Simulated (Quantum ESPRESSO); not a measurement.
Output of a Quantum ESPRESSO run (abridged):

```
     G-vector sticks info
     --------------------
     sticks:   dense  smooth     PW     G-vecs:    dense   smooth      PW
     Sum        1417     721    211                77493    27453    4381

     bravais-lattice index     =            0
     lattice parameter (alat)  =       7.2267  a.u.
     unit-cell volume          =     574.2049 (a.u.)^3
     number of atoms/cell      =            3
     number of atomic types    =            2
     number of electrons       =        24.00
     number of Kohn-Sham states=           16
     kinetic-energy cutoff     =      50.0000  Ry
     charge density cutoff     =     400.0000  Ry
     scf convergence threshold =      1.0E-10
     mixing beta               =       0.7000
     number of iterations used =            8  plain     mixing
     Exchange-correlation= SLA  PW   PBE  PBE
                           (   1   4   3   4   0   0   0)

     crystal axes: (cart. coord. in units of alat)
               a(1) = (   1.000000   0.000000   0.000000 )
               a(2) = (  -0.500000   0.866025   0.000000 )
               a(3) = (   0.000000   0.000000   1.756768 )

     reciprocal axes: (cart. coord. in units 2 pi/alat)
               b(1) = (  1.000000  0.577350 -0.000000 )
               b(2) = (  0.000000  1.154701  0.000000 )
               b(3) = (  0.000000 -0.000000  0.569227 )

     ./ti_pbe_v1.4.uspp.F.UPF
     Pseudo is Ultrasoft + core correction, Zval = 12.0
     Using radial grid of  851 points,  6 beta functions with:
     Q(r) pseudized with  6 coefficients,  rinner =    1.000   1.000   1.000
                                                       1.000   1.000

     ./te_pbe_v1.uspp.F.UPF
     Pseudo is Ultrasoft + core correction, Zval =  6.0
     Using radial grid of  891 points,  5 beta functions with:
     Q(r) pseudized with  6 coefficients,  rinner =    1.800   1.800   1.800
                                                       1.800   1.800

     atomic species   valence    mass     pseudopotential
     Ti               12.00    47.86700     Ti( 1.00)
     Te                6.00   127.60000     Te( 1.00)

     No symmetry found

   Cartesian axes

     site n.     atom                  positions (alat units)
         1        Ti     tau(   1) = (  -0.0045230   0.0007448  -0.0003004  )
         2        Te     tau(   2) = (   0.5033855   0.2864769   1.3175462  )
         3        Te     tau(   3) = (   0.0011375   0.5788037   0.4395223  )

     number of k points=    56  Gaussian smearing, width (Ry)=  0.0100
                       cart. coord. in units 2pi/alat
        k(    1) = (   0.0000000   0.0000000   0.0000000), wk =   0.0185185
        k(    2) = (   0.0000000   0.0000000   0.1897424), wk =   0.0370370
        k(    3) = (   0.0000000   0.1924501   0.0000000), wk =   0.0370370
   [... 53 lines left out ...]

     Dense  grid:    77493 G-vectors     FFT dimensions: (  45,  45,  81)

     Smooth grid:    27453 G-vectors     FFT dimensions: (  36,  36,  60)

     Initial potential from superposition of free atoms

     starting charge      22.9995, renormalised to      24.0000

     negative rho (up, down):  1.183E-03 0.000E+00

     Self-consistent Calculation

     iteration #  1     ecut=    50.00 Ry     beta= 0.70
     Davidson diagonalization with overlap
     ethr =  1.00E-02,  avg # of iterations =  2.0

     negative rho (up, down):  5.198E-04 0.000E+00

     total energy              =    -171.99315084 Ry
     estimated scf accuracy    <       0.62878080 Ry

     iteration #  2     ecut=    50.00 Ry     beta= 0.70
     Davidson diagonalization with overlap
     ethr =  2.62E-03,  avg # of iterations =  4.9

     negative rho (up, down):  7.141E-04 0.000E+00

     total energy              =    -171.91757943 Ry
     estimated scf accuracy    <       5.01679064 Ry

     iteration #  3     ecut=    50.00 Ry     beta= 0.70
     Davidson diagonalization with overlap
     ethr =  2.62E-03,  avg # of iterations =  5.6

     negative rho (up, down):  8.069E-04 0.000E+00

     total energy              =    -172.37120524 Ry
     estimated scf accuracy    <       0.07428741 Ry

   [... 11 blocks of this kind left out ...]

     iteration # 15     ecut=    50.00 Ry     beta= 0.70
     Davidson diagonalization with overlap
     ethr =  4.16E-12,  avg # of iterations =  1.1

     negative rho (up, down):  6.708E-04 0.000E+00

     total energy              =    -172.40305173 Ry
     estimated scf accuracy    <          5.0E-10 Ry

     iteration # 16     ecut=    50.00 Ry     beta= 0.70
     Davidson diagonalization with overlap
     ethr =  2.09E-12,  avg # of iterations =  2.0

     negative rho (up, down):  6.708E-04 0.000E+00

     End of self-consistent calculation

          k = 0.0000 0.0000 0.0000 (  3431 PWs)   bands (ev):

   -50.3120 -26.5596 -26.5593 -26.5319  -4.9573  -3.6544   2.3322   5.4719
     5.4804   7.4938   7.5811   7.5852   7.6401   8.1478   8.1626  10.3200

          k = 0.0000 0.0000 0.1897 (  3406 PWs)   bands (ev):

   -50.3120 -26.5596 -26.5593 -26.5319  -4.7597  -3.9819   3.2068   5.4901
     5.5095   5.6527   7.5722   7.5769   8.0030   8.0192   8.1643  10.5418

   [... 54 blocks of this kind left out ...]

     the Fermi energy is     7.2307 ev

!    total energy              =    -172.40305173 Ry
     estimated scf accuracy    <          1.1E-11 Ry
     smearing contrib. (-TS)   =      -0.00115703 Ry
     internal energy E=F+TS    =    -172.40189470 Ry

     The total energy is F=E-TS. E is the sum of the following terms:
     one-electron contribution =     -88.87052330 Ry
     hartree contribution      =      51.63934961 Ry
     xc contribution           =     -46.93529112 Ry
     ewald contribution        =     -88.23542990 Ry

     convergence has been achieved in  16 iterations

     negative rho (up, down):  6.708E-04 0.000E+00

     Forces acting on atoms (cartesian axes, Ry/au):

     atom    1 type  1   force =     0.00528410   -0.00089779    0.00081103
     atom    2 type  2   force =    -0.00344149    0.00173199   -0.00660958
     atom    3 type  2   force =    -0.00184261   -0.00083420    0.00579854

     Total force =     0.011208     Total SCF correction =     0.000004

     negative rho (up, down):  6.708E-04 0.000E+00
          total   stress  (Ry/bohr**3)                   (kbar)     P=        0.84
  -0.00000816  -0.00000301   0.00000843           -1.20       -0.44        1.24
  -0.00000301  -0.00001750  -0.00001355           -0.44       -2.57       -1.99
   0.00000843  -0.00001355   0.00004272            1.24       -1.99        6.28

   JOB DONE.
```

Q: What input produced this log?

A: Other spellings and defaults could give the same log, and not every line can be read from it. The input that was run (DFT, PBE, plane waves, GBRV 1.5 ultrasoft (PBE) pseudopotentials):

```fortran
&CONTROL
  calculation = 'scf'
  prefix = 'scf'
  outdir = './tmp'
  pseudo_dir = './'
  tprnfor = .true.
  tstress = .true.
/
&SYSTEM
  ibrav = 0
  nat = 3
  ntyp = 2
  ecutwfc = 50
  ecutrho = 400
  occupations = 'smearing'
  smearing = 'gaussian'
  degauss = 0.0099958
/
&ELECTRONS
  conv_thr = 1.0d-10
/
ATOMIC_SPECIES
Ti    47.8670  ti_pbe_v1.4.uspp.F.UPF
Te   127.6000  te_pbe_v1.uspp.F.UPF
CELL_PARAMETERS {bohr}
   7.22670954     0.00000000     0.00000000
  -3.61335477     6.25851403     0.00000000
   0.00000000     0.00000000    12.69565254
ATOMIC_POSITIONS {crystal}
Ti   -0.00409300    0.00086000   -0.00017100
Te    0.66878300    0.33079500    0.74998300
Te    0.33531000    0.66834500    0.25018800
K_POINTS {automatic}
6 6 3  0 0 0
```

The starting cell comes from a database of computed structures (which also holds hypothetical and non-ambient phases and stackings), without a prior relaxation at this level. Its atoms were displaced at random from the sites of space group no. 164. Spin polarisation is off, so a magnetic state, if there is one, cannot be reached.
